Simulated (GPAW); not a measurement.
# A worked fit of the energy against the cutoff, with one run withheld: ZnS (R3m, 2 atoms in the cell)

```yaml
crystal:
  lattice:
    - [0.00000, 2.71853, 2.71853]
    - [2.71853, 0.00000, 2.71853]
    - [2.71853, 2.71853, 0.00000]
  atoms:
    - { symbol: Zn, position: [0.00531, 0.00531, 0.00531] }
    - { symbol: S, position: [0.25000, 0.25000, 0.25000] }
```

Computed with PBE, GPAW PAW datasets PBE (gpaw-data 1.0.1) (plane waves; GPAW).

Base settings: mode = pw; ecut = 800 eV; xc = PBE; kpts = 3 3 3; mesh shift (steps) = 0 0 0; occupations.name = fermi-dirac; occupations.width = 0.02 eV; nbands = -4; convergence.bands = -2; symmetry.symmorphic = false.

The last step of the ladder, which sets the zero, is ecut = 1920 eV.

The starting cell has typed, rounded lattice constants, without a prior relaxation at this level. Its lattice was rescaled by up to half a per cent. One atom was moved a little off its site on purpose.

An empirical form for the window shown: the miss falls exponentially with the largest wave vector, which goes as √cutoff: ln(ΔF) = a + b·√cutoff.

| ecut | √cutoff (√eV) | F less the last step's (meV/atom) | ln of it |
|---|---|---|---|
| 320 eV | 17.889 | 98.32 | 4.588 |
| 360 eV | 18.974 | 55.28 | 4.012 |
| 400 eV | 20.000 | ? | ? |
| 440 eV | 20.976 | 15.58 | 2.746 |
| 480 eV | 21.909 | 8.69 | 2.162 |

Problem. Fit the line to the 4 rows given and predict the withheld one.

Solution. Means: x̄ = 19.937, ȳ = 3.3770. Σ(x − x̄)(y − ȳ) = -6.143 and Σ(x − x̄)² = 10.09, so b = -0.6088 and a = ȳ − b·x̄ = 15.515; ΔF halves for each 1.14 in √cutoff. The largest residual of the fitted rows is 0.048. At x = 20.000 the line gives 3.339, that is 28.2 meV/atom. The run gave 28.93 meV/atom, a miss of 0.73 meV/atom (3 %). The table is a window of a longer ladder. The rows were chosen because the form fits them, the withheld one included, so this shows the method and is no test of the form.

Left out of this page: 10 runs of the series outside the window shown, repeating another row's setting, or not comparable.
